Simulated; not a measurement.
We consider ZrCl₂ (R3m, No. 160), described by PBE0 (PAW).

Settings: plane-wave cutoff 500 eV, 8×8×8 k mesh, gaussian smearing 0.02 eV, scalar-relativistic PAW data made under PBE.

Cell (relaxed with r²SCAN):

```cif
data_Cl2Zr
_chemical_formula_sum 'Zr1 Cl2'
_space_group_name_H-M_alt 'P 1'
_space_group_IT_number 1
_cell_length_a 7.02090
_cell_length_b 7.02090
_cell_length_c 7.02090
_cell_angle_alpha 28.066
_cell_angle_beta 28.066
_cell_angle_gamma 28.066
loop_
_space_group_symop_operation_xyz
  'x, y, z'
loop_
_atom_site_label
_atom_site_type_symbol
_atom_site_fract_x
_atom_site_fract_y
_atom_site_fract_z
_atom_site_occupancy
Zr1 Zr 0.00008 0.00008 0.00008 1
Cl1 Cl 0.41804 0.41804 0.41804 1
Cl2 Cl 0.24878 0.24878 0.24878 1
```

Q: Predict the band gap.

A: 
band gap: 2.30 eV (on the SCF k mesh)

Note: cell and atoms aren't relaxed at this level (largest force component 0.18 eV/Å, pressure -1.1 GPa); the cell has widely spaced layers and the level no dispersion term, so their spacing and the moduli can rest on weak binding.

Spin–orbit coupling is not included.

Computed values are for the static lattice.
